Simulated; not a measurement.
Starting structure for OH on monolayer 1H WS2, one in a 3x3 cell, started at the site 'hollow S-S-S'.

Host crystal: monolayer 1H WS2, with a band gap (PBE, scalar-relativistic without spin-orbit coupling).

```yaml
crystal:
  lattice:
    - [9.56220, 0.00000, 0.00000]
    - [-4.78110, 8.28111, 0.00000]
    - [0.00000, 0.00000, 22.50000]
  atoms:
    - { symbol: W, position: [0.11111, 0.22222, 0.50000] }
    - { symbol: W, position: [0.11111, 0.55556, 0.50000] }
    - { symbol: W, position: [0.11111, 0.88889, 0.50000] }
    - { symbol: W, position: [0.44444, 0.22222, 0.50000] }
    - { symbol: W, position: [0.44444, 0.55556, 0.50000] }
    - { symbol: W, position: [0.44444, 0.88889, 0.50000] }
    - { symbol: W, position: [0.77778, 0.22222, 0.50000] }
    - { symbol: W, position: [0.77778, 0.55556, 0.50000] }
    - { symbol: W, position: [0.77778, 0.88889, 0.50000] }
    - { symbol: S, position: [0.22222, 0.11111, 0.56983] }
    - { symbol: S, position: [0.22222, 0.44444, 0.56983] }
    - { symbol: S, position: [0.22222, 0.77778, 0.56983] }
    - { symbol: S, position: [0.55556, 0.11111, 0.56983] }
    - { symbol: S, position: [0.55556, 0.44444, 0.56983] }
    - { symbol: S, position: [0.55556, 0.77778, 0.56983] }
    - { symbol: S, position: [0.88889, 0.11111, 0.56983] }
    - { symbol: S, position: [0.88889, 0.44444, 0.56983] }
    - { symbol: S, position: [0.88889, 0.77778, 0.56983] }
    - { symbol: S, position: [0.22222, 0.11111, 0.43017] }
    - { symbol: S, position: [0.22222, 0.44444, 0.43017] }
    - { symbol: S, position: [0.22222, 0.77778, 0.43017] }
    - { symbol: S, position: [0.55556, 0.11111, 0.43017] }
    - { symbol: S, position: [0.55556, 0.44444, 0.43017] }
    - { symbol: S, position: [0.55556, 0.77778, 0.43017] }
    - { symbol: S, position: [0.88889, 0.11111, 0.43017] }
    - { symbol: S, position: [0.88889, 0.44444, 0.43017] }
    - { symbol: S, position: [0.88889, 0.77778, 0.43017] }
    - { symbol: O, position: [0.00000, 0.00000, 0.60450] }
    - { symbol: H, position: [0.05752, 0.00000, 0.64005] }
```

The numbers are results of PBE (plane waves to 420 eV, PAW), not measurements.

Slab: 29 atoms; k 2x2x1, smearing 0.01 eV, dipole-corrected; 1 atoms held, the rest relaxed; no symmetry held; spin-polarised, no spin-orbit, no U, no dispersion correction. Held atoms (counted from 1): 5.

Q: Which atoms move most when this structure relaxes, how far, and what energy is gained?

A: the energy falls by 3.12 eV. The run ends with a moment of 1.0 μB a cell. At the end it is bonded to S. In PBE it is, or lies within 0.03 eV of, the lowest of the starts that converged. Moves over a fifth of the largest (Å, atoms counted from 1):

```tsv
atom	Δx	Δy	Δz
H29	-0.16	-1.74	0.76
O28	-0.32	-1.25	1.09
```

Path of the relaxation:

| step | E − E_final (eV) | largest force component (eV/Å) |
|---|---|---|
| 1 | 3.115 | 4.574 |
| 3 | 1.241 | 1.590 |
| 5 | 0.520 | 1.088 |
| 7 | 0.194 | 0.457 |
| 10 | 0.028 | 0.183 |
| 12 | 0.011 | 0.526 |
| 14 | 0.001 | 0.160 |
| 16 | 0.000 | 0.008 |
